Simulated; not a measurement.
TiSe2 (1×1) on HfS2 (1×1), started at parallel, no shift (HfS2 octahedral (1T); TiSe2 octahedral (1T); facing atoms over hollows or bridges; layers strained to one cell)

Method: PBE+D3(BJ) (plane waves to 420 eV, PAW). Spin–orbit coupling is left out; the runs are not spin-polarised. Its k-point mesh 15×15×1, Fermi–Dirac width 0.05 eV. A dipole correction is on. The 1×1 cell leaves out the 2×2 charge-density wave that TiSe2 forms at low temperature.

gap between facing atomic planes: 2.88 Å
step of the vacuum level across the stack (top less bottom): +0.06 eV
in-plane strain of TiSe2 against the same sheet relaxed alone: +3.9 %
interaction energy of the frozen layers: -26.0 meV/Å²
interaction energy without the D3 term at this geometry: +4.0 meV/Å²
work functions of the lower and upper faces: 5.38 and 5.45 eV
electron and hole barriers of HfS2, by shifting the isolated sheet's edges rigidly with the potential inside it: 0.25 and 0.96 eV
work function of the isolated TiSe2 layer, frozen as in the stack, on the side that faces HfS2: 5.39 eV
electron barrier by the Schottky–Mott rule, from the layers frozen as in the stack: 0.26 eV

```xyz
6
Lattice="3.6177 0.0000 0.0000 -1.8089 3.1330 0.0000 0.0000 0.0000 27.1000" Properties=species:S:1:pos:R:3 pbc="T T T"
S      1.8089     1.0443     9.1285
Hf     0.0000     0.0000    10.5829
S      0.0000     2.0887    12.0372
Se     1.8089     1.0443    14.9173
Ti     0.0000     0.0000    16.4113
Se     0.0000     2.0887    17.9228
```
